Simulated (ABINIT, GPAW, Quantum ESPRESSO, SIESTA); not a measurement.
**One structure in several programs: Al (Fm-3m, 1 atom in the cell)**

Self-consistent single point.

```xyz
1
Lattice="0.0000 2.0619 2.0619 2.0619 0.0000 2.0619 2.0619 2.0619 0.0000" Properties=species:S:1:pos:R:3 pbc="T T T"
Al     0.0000     0.0000     0.0000
```

All programs got the same cell, k-point mesh and kind of occupations (in ABINIT's words: tsmear = 0.00183747 Ha; ngkpt = 11 11 11; nshiftk = 1; shiftk = 0 0 0); potentials, basis and cutoffs are each program's usual ones.

```
code                                                                                                                                model  pressure (GPa)  k-points       cutoff
----------------  -----------------------------------------------------------------------------------------------------------------------  --------------  --------  -----------
ABINIT                                                           PBE, norm-conserving pseudopotentials (PseudoDojo nc-sr-05 PBE standard)           -4.36        56        40 Ry
SIESTA            GGA PBE, numerical atomic orbitals TZP, PseudoDojo PBE standard norm-conserving potentials (rewritten from UPF to PSML)           -3.92       666  grid 350 Ry
Quantum ESPRESSO                                                                      PBE, PSlibrary PAW (PBE, semicore) pseudopotentials           -4.21        56        35 Ry
GPAW                                                                                         PBE, GPAW PAW datasets PBE (gpaw-data 1.0.1)           -4.06        56       600 eV
```

The spread over the programs that give each value: pressure within 0.44 GPa.

The starting cell comes from a database of computed structures (which also holds hypothetical and non-ambient phases and stackings), without a prior relaxation at this level. Its lattice was rescaled by a random factor within 2.5 % of one. On ABINIT's run: In the base run, with a pressure of about -4 GPa the cell is away from its equilibrium volume at this level.

**Question.** Why do the programs differ, and what cannot be compared?

**Answer.** Differences of this kind can come from the potentials, where these differ, and from what each basis and cutoff leave unconverged. The zero of total energies and Fermi levels follows the potentials and each program's conventions, so they are not compared here. SIESTA uses small atom-centred bases, whose incompleteness enters pressures, forces and empty levels differently from a plane-wave cutoff. The programs reduce the same mesh by symmetry to different extents, which changes the work and not the result.

Left out of this page: Elk and FLEUR (not drawn, or without a comparable value).
